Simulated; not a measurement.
Related cells compared by their Bader charge of C.

Cell A: a slab of BaTiO3 (P4mm) cut along (001), 95 atoms, square cell of 7.95 Å (63.2 Å²), symmetry Pmm2 within 0.02 Å, 18.6 Å thick under 16 Å of vacuum, in-plane vectors held at the crystal's; planes from bottom to top: Ti4O8 | Ba4O4 | Ti4O8 | Ba4O4 | Ti4O8 | Ba4O4 | Ti4O8 | Ba4O4 | Ti4O8 | CO2, its two faces unlike (dipole correction applied); added, foreign or displaced atoms, above the top plane: CO2 lying flat above a surface O, each of its two O atoms 2.69 Å from a different Ti and 2.81 Å from that surface O; spin state with PBE: run without spin, k-point mesh 3×3×1.
```xyz
95
Lattice="7.9468 0.0000 0.0000 0.0000 7.9468 0.0000 0.0000 0.0000 35.0161" Properties=species:S:1:pos:R:3 pbc="T T T"
Ti     1.9867     1.9867     8.2968
O      1.9867     0.0206     8.1691
O      0.0000     1.9867     8.2072
Ba     0.0000    -0.0230    10.0840
O      1.9866     1.9867    10.2036
Ti     1.9867     1.9867    12.1583
O      1.9866     0.0116    12.1997
O      0.0000     1.9867    12.2320
Ba     0.0000    -0.0103    14.1974
O      1.9871     1.9867    14.2528
Ti     1.9869     1.9867    16.1450
O      1.9869     0.0007    16.2263
O      0.0000     1.9867    16.2520
Ba     0.0000     0.0075    18.2536
O      1.9858     1.9867    18.2969
Ti     1.9882     1.9867    20.1775
O      1.9863    -0.0102    20.2543
O      0.0000     1.9867    20.2814
Ba     0.0000     0.0266    22.3609
O      1.9908     1.9867    22.3258
Ti     1.9863     1.9867    24.1680
O      1.9867    -0.0213    24.2846
O      0.0000     1.9867    24.3142
Ti     1.9867     5.9601     8.2835
O      1.9867     3.9528     8.1691
O      0.0000     5.9601     8.1402
Ba     0.0000     3.9964    10.0840
O      1.9868     5.9601    10.1309
Ti     1.9866     5.9601    12.2698
O      1.9866     3.9618    12.1997
O      0.0000     5.9601    12.1742
Ba     0.0000     3.9837    14.1974
O      1.9863     5.9601    14.1551
Ti     1.9871     5.9601    16.3072
O      1.9869     3.9727    16.2263
O      0.0000     5.9601    16.2014
Ba     0.0000     3.9659    18.2536
O      1.9894     5.9601    18.1979
Ti     1.9844     5.9601    20.3049
O      1.9863     3.9836    20.2543
O      0.0000     5.9601    20.2154
Ba     0.0000     3.9468    22.3609
O      1.9667     5.9601    22.2499
Ti     1.9697     5.9601    24.1739
O      1.9867     3.9947    24.2846
O      0.0000     5.9601    24.2476
Ti     5.9601     1.9867     8.2968
O      5.9601     0.0206     8.1691
O      3.9734     1.9867     8.2073
Ba     3.9734    -0.0231    10.0839
O      5.9602     1.9867    10.2036
Ti     5.9601     1.9867    12.1583
O      5.9602     0.0116    12.1997
O      3.9734     1.9867    12.2315
Ba     3.9734    -0.0104    14.1970
O      5.9597     1.9867    14.2528
Ti     5.9599     1.9867    16.1450
O      5.9599     0.0007    16.2263
O      3.9734     1.9867    16.2535
Ba     3.9734     0.0063    18.2547
O      5.9610     1.9867    18.2969
Ti     5.9586     1.9867    20.1775
O      5.9605    -0.0102    20.2543
O      3.9734     1.9867    20.2750
Ba     3.9734     0.0185    22.3661
O      5.9560     1.9867    22.3258
Ti     5.9605     1.9867    24.1680
O      5.9601    -0.0213    24.2846
O      3.9734     1.9867    24.3309
Ti     5.9601     5.9601     8.2835
O      5.9601     3.9528     8.1691
O      3.9734     5.9601     8.1401
Ba     3.9734     3.9965    10.0839
O      5.9601     5.9601    10.1309
Ti     5.9602     5.9601    12.2698
O      5.9602     3.9618    12.1997
O      3.9734     5.9601    12.1745
Ba     3.9734     3.9838    14.1970
O      5.9605     5.9601    14.1551
Ti     5.9597     5.9601    16.3072
O      5.9599     3.9727    16.2263
O      3.9734     5.9601    16.1989
Ba     3.9734     3.9671    18.2547
O      5.9574     5.9601    18.1979
Ti     5.9624     5.9601    20.3049
O      5.9605     3.9836    20.2543
O      3.9734     5.9601    20.2324
Ba     3.9734     3.9549    22.3661
O      5.9801     5.9601    22.2499
Ti     5.9771     5.9601    24.1739
O      5.9601     3.9947    24.2846
O      3.9734     5.9601    24.1784
C      3.9734     5.9601    26.6798
O      5.1448     5.9601    26.7343
O      2.8020     5.9601    26.7343
```

Cell B: a slab of BaTiO3 (P4mm) cut along (001), 95 atoms, square cell of 7.95 Å (63.2 Å²), symmetry Pmm2 within 0.02 Å, 18.6 Å thick under 16 Å of vacuum, in-plane vectors held at the crystal's; planes from bottom to top: Ti4O8 | Ba4O4 | Ti4O8 | Ba4O4 | Ti4O8 | Ba4O4 | Ti4O8 | Ba4O4 | Ti4O8 | CO2, its two faces unlike (dipole correction applied); added, foreign or displaced atoms, above the top plane: CO2 lying flat above a surface O, each of its two O atoms 2.70 Å from a different Ti and 2.82 Å from that surface O; spin state with PBE: run without spin, k-point mesh 3×3×1.
```
CELL_PARAMETERS angstrom
      7.94681     0.00000     0.00000
      0.00000     7.94681     0.00000
      0.00000     0.00000    35.01611
ATOMIC_POSITIONS crystal
  Ti 0.24999 0.25000 0.23493
  O  0.25001 0.00262 0.23128
  O  0.00000 0.25000 0.23238
  Ba 0.00000 0.99708 0.28597
  O  0.24999 0.25000 0.28940
  Ti 0.25000 0.25000 0.34521
  O  0.24999 0.00146 0.34639
  O  0.00000 0.25000 0.34733
  Ba 0.00000 0.99870 0.40346
  O  0.25009 0.25000 0.40504
  Ti 0.25003 0.25000 0.45906
  O  0.25003 0.00010 0.46139
  O  0.00000 0.25000 0.46213
  Ba 0.00000 0.00102 0.51929
  O  0.24986 0.25000 0.52057
  Ti 0.25019 0.25000 0.57427
  O  0.24997 0.99872 0.57643
  O  0.00000 0.25000 0.57724
  Ba 0.00000 0.00334 0.63658
  O  0.25053 0.25000 0.63559
  Ti 0.24996 0.25000 0.68823
  O  0.24995 0.99734 0.69152
  O  0.00000 0.25000 0.69234
  Ti 0.25000 0.75000 0.23455
  O  0.25001 0.49738 0.23128
  O  0.00000 0.75000 0.23046
  Ba 0.00000 0.50292 0.28597
  O  0.25001 0.75000 0.28730
  Ti 0.24998 0.75000 0.34840
  O  0.24999 0.49854 0.34639
  O  0.00000 0.75000 0.34566
  Ba 0.00000 0.50130 0.40346
  O  0.24997 0.75000 0.40223
  Ti 0.25003 0.75000 0.46370
  O  0.25003 0.49990 0.46139
  O  0.00000 0.75000 0.46066
  Ba 0.00000 0.49898 0.51929
  O  0.25031 0.75000 0.51770
  Ti 0.24971 0.75000 0.57784
  O  0.24997 0.50128 0.57643
  O  0.00000 0.75000 0.57526
  Ba 0.00000 0.49666 0.63658
  O  0.24742 0.75000 0.63337
  Ti 0.24776 0.75000 0.68833
  O  0.24995 0.50266 0.69152
  O  0.00000 0.75000 0.69033
  Ti 0.75001 0.25000 0.23493
  O  0.74999 0.00262 0.23128
  O  0.50000 0.25000 0.23239
  Ba 0.50000 0.99709 0.28597
  O  0.75001 0.25000 0.28940
  Ti 0.75000 0.25000 0.34521
  O  0.75001 0.00146 0.34639
  O  0.50000 0.25000 0.34731
  Ba 0.50000 0.99867 0.40343
  O  0.74991 0.25000 0.40504
  Ti 0.74997 0.25000 0.45906
  O  0.74997 0.00010 0.46139
  O  0.50000 0.25000 0.46219
  Ba 0.50000 0.00085 0.51932
  O  0.75014 0.25000 0.52057
  Ti 0.74981 0.25000 0.57427
  O  0.75003 0.99872 0.57643
  O  0.50000 0.25000 0.57705
  Ba 0.50000 0.00238 0.63676
  O  0.74947 0.25000 0.63559
  Ti 0.75004 0.25000 0.68823
  O  0.75005 0.99734 0.69152
  O  0.50000 0.25000 0.69289
  Ti 0.75000 0.75000 0.23455
  O  0.74999 0.49738 0.23128
  O  0.50000 0.75000 0.23045
  Ba 0.50000 0.50291 0.28597
  O  0.74999 0.75000 0.28730
  Ti 0.75002 0.75000 0.34840
  O  0.75001 0.49854 0.34639
  O  0.50000 0.75000 0.34567
  Ba 0.50000 0.50133 0.40343
  O  0.75003 0.75000 0.40223
  Ti 0.74997 0.75000 0.46370
  O  0.74997 0.49990 0.46139
  O  0.50000 0.75000 0.46061
  Ba 0.50000 0.49915 0.51932
  O  0.74969 0.75000 0.51770
  Ti 0.75029 0.75000 0.57784
  O  0.75003 0.50128 0.57643
  O  0.50000 0.75000 0.57577
  Ba 0.50000 0.49762 0.63676
  O  0.75258 0.75000 0.63337
  Ti 0.75224 0.75000 0.68833
  O  0.75005 0.50266 0.69152
  O  0.50000 0.75000 0.68843
  C  0.50000 0.75000 0.76000
  O  0.64740 0.75000 0.76153
  O  0.35260 0.75000 0.76153
```

Cell C: a slab of BaTiO3 (P4mm) cut along (001), 95 atoms, square cell of 7.95 Å (63.2 Å²), symmetry Pmm2 within 0.02 Å, 18.6 Å thick under 17 Å of vacuum, in-plane vectors held at the crystal's; planes from bottom to top: Ti4O8 | Ba4O4 | Ti4O8 | Ba4O4 | Ti4O8 | Ba4O4 | Ti4O8 | Ba4O4 | Ti4O8 | CO2, its two faces unlike (dipole correction applied); added, foreign or displaced atoms, above the top plane: CO2 lying flat above a surface O, each of its two O atoms 2.70 Å from a different Ti and 2.82 Å from that surface O; spin state with PBE: run without spin, k-point mesh 3×3×1.
```
CELL_PARAMETERS angstrom
      7.94681     0.00000     0.00000
      0.00000     7.94681     0.00000
      0.00000     0.00000    35.18788
ATOMIC_POSITIONS crystal
  Ti 0.25000 0.25000 0.23671
  O  0.25001 0.00260 0.23307
  O  0.00000 0.25000 0.23419
  Ba 0.00000 0.99713 0.28750
  O  0.25002 0.25000 0.29089
  Ti 0.25003 0.25000 0.34646
  O  0.24998 0.00143 0.34761
  O  0.00000 0.25000 0.34854
  Ba 0.00000 0.99880 0.40438
  O  0.25019 0.25000 0.40592
  Ti 0.25012 0.25000 0.45973
  O  0.24992 0.00018 0.46204
  O  0.00000 0.25000 0.46273
  Ba 0.00000 0.00107 0.51962
  O  0.25007 0.25000 0.52088
  Ti 0.25021 0.25000 0.57434
  O  0.24989 0.99868 0.57648
  O  0.00000 0.25000 0.57726
  Ba 0.00000 0.00326 0.63633
  O  0.25060 0.25000 0.63538
  Ti 0.24984 0.25000 0.68775
  O  0.24998 0.99727 0.69102
  O  0.00000 0.25000 0.69186
  Ti 0.24998 0.75000 0.23631
  O  0.25001 0.49740 0.23307
  O  0.00000 0.75000 0.23225
  Ba 0.00000 0.50287 0.28750
  O  0.24997 0.75000 0.28882
  Ti 0.24994 0.75000 0.34959
  O  0.24998 0.49857 0.34761
  O  0.00000 0.75000 0.34689
  Ba 0.00000 0.50120 0.40438
  O  0.24988 0.75000 0.40318
  Ti 0.24994 0.75000 0.46429
  O  0.24992 0.49982 0.46204
  O  0.00000 0.75000 0.46130
  Ba 0.00000 0.49893 0.51962
  O  0.25040 0.75000 0.51802
  Ti 0.24965 0.75000 0.57787
  O  0.24989 0.50132 0.57648
  O  0.00000 0.75000 0.57539
  Ba 0.00000 0.49674 0.63633
  O  0.24752 0.75000 0.63316
  Ti 0.24790 0.75000 0.68778
  O  0.24998 0.50273 0.69102
  O  0.00000 0.75000 0.68983
  Ti 0.75000 0.25000 0.23671
  O  0.74999 0.00260 0.23307
  O  0.50000 0.25000 0.23417
  Ba 0.50000 0.99709 0.28748
  O  0.74998 0.25000 0.29089
  Ti 0.74997 0.25000 0.34646
  O  0.75002 0.00143 0.34761
  O  0.50000 0.25000 0.34852
  Ba 0.50000 0.99857 0.40434
  O  0.74981 0.25000 0.40592
  Ti 0.74988 0.25000 0.45973
  O  0.75008 0.00018 0.46204
  O  0.50000 0.25000 0.46279
  Ba 0.50000 0.00074 0.51967
  O  0.74993 0.25000 0.52088
  Ti 0.74979 0.25000 0.57434
  O  0.75011 0.99868 0.57648
  O  0.50000 0.25000 0.57717
  Ba 0.50000 0.00253 0.63652
  O  0.74940 0.25000 0.63538
  Ti 0.75016 0.25000 0.68775
  O  0.75002 0.99727 0.69102
  O  0.50000 0.25000 0.69242
  Ti 0.75002 0.75000 0.23631
  O  0.74999 0.49740 0.23307
  O  0.50000 0.75000 0.23224
  Ba 0.50000 0.50291 0.28748
  O  0.75003 0.75000 0.28882
  Ti 0.75006 0.75000 0.34959
  O  0.75002 0.49857 0.34761
  O  0.50000 0.75000 0.34689
  Ba 0.50000 0.50143 0.40434
  O  0.75012 0.75000 0.40318
  Ti 0.75006 0.75000 0.46429
  O  0.75008 0.49982 0.46204
  O  0.50000 0.75000 0.46119
  Ba 0.50000 0.49926 0.51967
  O  0.74960 0.75000 0.51802
  Ti 0.75035 0.75000 0.57787
  O  0.75011 0.50132 0.57648
  O  0.50000 0.75000 0.57574
  Ba 0.50000 0.49747 0.63652
  O  0.75248 0.75000 0.63316
  Ti 0.75210 0.75000 0.68778
  O  0.75002 0.50273 0.69102
  O  0.50000 0.75000 0.68792
  C  0.50000 0.75000 0.75922
  O  0.64740 0.75000 0.76070
  O  0.35260 0.75000 0.76070
```

Computed with an electronic-structure code (plane waves, PAW), the program's default PAW set, cutoff 420 eV. The structures are at rest with PBE+D3(BJ), within the held lattices; other levels are single points on them. Neutral cells; Fermi-Dirac smearing of at most 0.05 eV in the solids, energies taken to zero width. The lattices are those relaxed with PBE+D3(BJ), so at other levels the solids can be strained. Larger cells are relaxed from a start prepared with the learned potential CHGNet, on a coarser mesh till forces fall under 0.03 eV/Å, which some starts already meet. The structures are the rest points that the relaxations reached, not proven lowest. The runs are scalar-relativistic, without spin-orbit coupling. No correction for cell size. A dispersion term ran beside these levels; it doesn't touch the electrons. Electrons of density maxima off the nuclei are shared among the atoms. Mean over the atoms, with the range where they differ; positive means electrons lost.

Question: Give the Bader charge of C (e) at the level PBE, cell by cell.

Answer: 
```
system   PBE
------  ----
A       2.25
B       2.25
C       2.25
```

With PBE the cells agree to the digits shown, as CO2 sits in nearly the same geometry in all three.

The program is an electronic-structure code.
